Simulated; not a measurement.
The reference is ZnS in the wurtzite structure (space group P6_3mc, No. 186; a = 3.845 Å, c = 6.306 Å). Axes: x lies along a and z along c of the hexagonal cell.

All numbers come from plane-wave PAW DFT at the PBE level (unnamed code 420 eV), no SOC.

One change was made to it. Results:

The width of the top valence band goes up by 0.28 eV (2.03 eV → 2.31 eV); the electron mass (principal values) goes from 0.16, 0.18, 0.18 mₑ (at Γ) to 0.17, 0.20, 0.20 mₑ (at Γ); the gap character is still direct at Γ.

Problem. Which of these changes matches the shifts?
A. isotropic strain −2.71 %
B. biaxial strain +2.28 %, plane normal [001]
C. isotropic strain −1.24 %

Solution. A, isotropic strain −2.71 %. For comparison, the electron mass in the other runs: biaxial strain +2.28 %, plane normal [001] gives 0.16, 0.17, 0.17 mₑ (at Γ); isotropic strain −1.24 % gives 0.16, 0.19, 0.19 mₑ (at Γ).

Masses are band curvatures over ±0.01 Å⁻¹ around the edge. Whether these cells are dynamically stable was not tested.
